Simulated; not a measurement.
**A computed series for LiNbO3: pressure series**

The reference is LiNbO$_{3}$ (space group R3c, No. 161).

```xyz
10
Lattice="2.5949 1.4982 4.6721 -2.5949 1.4982 4.6721 0.0000 -2.9964 4.6721" Properties=species:S:1:pos:R:3 pbc="T T T"
Li     0.0000     0.0000     9.8484
Li     0.0000     0.0000     2.8402
Nb     0.0000     0.0000    13.7895
Nb     0.0000     0.0000     6.7813
O     -0.6425     1.4589     8.2382
O      1.5847    -0.1730     8.2382
O     -0.9422    -1.2859     8.2382
O      1.0102     1.3252     5.9021
O      0.6425    -1.5375     5.9021
O     -1.6528     0.2123     5.9021
```

Cell and atoms are relaxed at each pressure.

Level of theory: PBE, no spin-orbit coupling, earlier PAW set.

Notes on the quantities. enthalpy: H = E + PV relative to the base's energy.

| change | density | band gap | gap character | enthalpy |
|---|---|---|---|---|
| base | 4.51 g/cm³ | 3.54 eV | indirect, k = (0.125, 0.125, 0.125) in the run's primitive reciprocal basis → S₀ | – |
| pressure 1.8 GPa | 4.58 g/cm³ | 3.55 eV | indirect, k = (0.125, 0.125, 0.125) in the run's primitive reciprocal basis → S₀ | +0.12 eV/atom |
| pressure 30 GPa | 5.45 g/cm³ | 3.66 eV | indirect, k = (0, 1/4, -1/4) in the run's primitive reciprocal basis → Γ–S₀ (88 % along) | +1.84 eV/atom |
| pressure 45 GPa | [?] | [?] | [?] | +2.65 eV/atom |

Complete the table.


- pressure 45 GPa, density: 5.83 g/cm³
- pressure 45 GPa, band gap: 3.59 eV
- pressure 45 GPa, gap character: indirect, Γ–S₀ (75 % along) → k = (0, 1/4, -3/8) in the run's primitive reciprocal basis

Load acts through the strain it causes; cell and atoms are relaxed under it. No phonon test of stability was made. Competing high-pressure phases were not computed.
